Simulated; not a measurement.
# Response to strain in SnTe

The parent structure is SnTe in the rock salt structure (space group Fm-3m, No. 225).

```
SnTe
1.0
    0.00000     3.20463     3.20463
    3.20463     0.00000     3.20463
    3.20463     3.20463     0.00000
Sn Te
1 1
Direct
  0.00000   0.00000   0.00000
  0.50000   0.50000   0.50000
```

Cartesian axes are those of the cell as printed.

Strains are applied to the cell and any free atomic positions relax; under biaxial strain the out-of-plane vector relaxes too.

Level of theory: Kohn–Sham DFT with the PBE functional, run with PAW and 420 eV plane waves, spin-orbit coupling left out.

Notes on the quantities. energy relative to the base: free energy F; pressure: mean of the normal stresses, compression positive.

| variant | shortest interatomic distance | energy relative to the base | pressure |
|---|---|---|---|
| base | 3.205 Å | 0 meV/atom | 0.0 GPa |
| biaxial strain −1.50 %, plane normal [001], relaxed out of plane | 3.157 Å | +5.8 meV/atom | 1.3 GPa |
| biaxial strain −1.00 %, plane normal [001], relaxed out of plane | 3.173 Å | +2.5 meV/atom | 0.8 GPa |
| biaxial strain −0.50 %, plane normal [001], relaxed out of plane | 3.189 Å | +0.6 meV/atom | 0.4 GPa |
| biaxial strain +0.50 %, plane normal [001], relaxed out of plane | 3.204 Å | +0.6 meV/atom | -0.38 GPa |
| biaxial strain +1.00 %, plane normal [001], relaxed out of plane | 3.203 Å | +2.3 meV/atom | -0.73 GPa |
| biaxial strain +1.50 %, plane normal [001], relaxed out of plane | 3.202 Å | +5.1 meV/atom | -1.07 GPa |
| biaxial strain +2.00 %, plane normal [001], relaxed out of plane | 3.201 Å | +9.0 meV/atom | -1.38 GPa |
| biaxial strain +2.50 %, plane normal [001], relaxed out of plane | 3.200 Å | +14 meV/atom | -1.66 GPa |
| biaxial strain +3.00 %, plane normal [001], relaxed out of plane | 3.199 Å | +19 meV/atom | -1.93 GPa |

No phonon test of stability was made. The final runs are not spin-polarised.
